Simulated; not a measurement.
Here is the system:

```yaml
crystal:
  lattice:
    - [5.39682, 0.00000, 0.00000]
    - [0.00000, 7.63226, 0.00000]
    - [0.00000, 3.81613, 3.81613]
  atoms:
    - { symbol: Fe, position: [0.50000, 0.00000, 0.50000] }
    - { symbol: Fe, position: [0.00000, 0.50000, 0.00000] }
    - { symbol: Fe, position: [0.50000, 0.50000, 0.50000] }
    - { symbol: Fe, position: [0.00000, 0.00000, 0.00000] }
    - { symbol: S, position: [0.11462, 0.61462, 0.50000] }
    - { symbol: S, position: [0.88538, 0.38538, 0.50000] }
    - { symbol: S, position: [0.61462, 0.88538, 0.00000] }
    - { symbol: S, position: [0.38538, 0.11462, 0.00000] }
    - { symbol: S, position: [0.88538, 0.11462, 0.27076] }
    - { symbol: S, position: [0.11462, 0.88538, 0.72924] }
    - { symbol: S, position: [0.38538, 0.38538, 0.22924] }
    - { symbol: S, position: [0.61462, 0.61462, 0.77076] }
```

The cell is taken as given; by r2SCAN it stands under a pressure of 0.6 GPa.

Transport runs along the normal of the first two printed cell vectors, the (110) plane of the conventional cell.

The gap is the functional's own, uncorrected, and κ follows it; spin-orbit coupling is left out. Mid-gap means the computed energy nearest the middle.

Problem. Compute, with r2SCAN run with an electronic-structure code, the band gap and the smallest decay constant κ at mid-gap.

Solution. Gap 0.96 eV on a 8×8×8 mesh; κ = 0.207 1/Å, at the zone centre.
